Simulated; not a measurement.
The reference is BeS in the zinc blende structure (space group F-43m, No. 216; a = 4.876 Å).

The other end (x = 1) is CaS in the zinc blende structure (space group F-43m, No. 216; a hypothetical phase, not in the database extracts checked): 31.30 Å³/atom, gap 3.64 eV; this end may not be an ambient phase.

Level of theory: PBE (PAW, no spin-orbit coupling).

Base values:

| Quantity | Value |
|---|---|
| Electron mass | 0.29, 0.29, 0.84 mₑ (at X) |

One thing is altered: Ca replaces 25.0 % of the Be, ordered in a cell of 8 atoms (starting symmetry P-4m2) and fully relaxed.

Tabulated Pauling electronegativity and covalent radius: Be 1.57, 0.96 Å; Ca 1.00, 1.76 Å.

Starting cell:

```xyz
8
Lattice="0.0000 -2.6540 -2.6540 0.0000 -2.6540 2.6540 -10.6158 0.0000 0.0000" Properties=species:S:1:pos:R:3 pbc="T T T"
S     -6.6349    -3.9809     1.3270
S     -3.9809    -1.3270     1.3270
S     -1.3270    -3.9809     1.3270
S     -9.2888    -1.3270     1.3270
Be     0.0000     0.0000     0.0000
Be    -7.9619    -2.6540     0.0000
Ca    -5.3079    -2.6540     2.6540
Be    -2.6540    -2.6540     0.0000
```

### Question
Estimate the effect on the electron mass.

### Answer
The electron mass (principal values) changes from 0.29, 0.29, 0.84 mₑ (at X) to 1.1 mₑ (at M).

### Question
Estimate the effect on the bowing parameter b of this ordering.

### Answer
The bowing parameter b of this ordering, from Eg = (1−x)Eg(0) + x Eg(1) − b x(1−x), comes out as 5.1 eV.

### Question
What does the calculation give for the mixing energy after the change?

### Answer
The mixing energy is +141 meV/atom (against an end that may be hypothetical).

Each cell is one ordered arrangement of few atoms, which overstates ordering effects compared with a random alloy. Masses are band curvatures over ±0.01 Å⁻¹ around the edge. One number stands for values within 4 % of each other. Stability against distortions to lower symmetry was not tested.
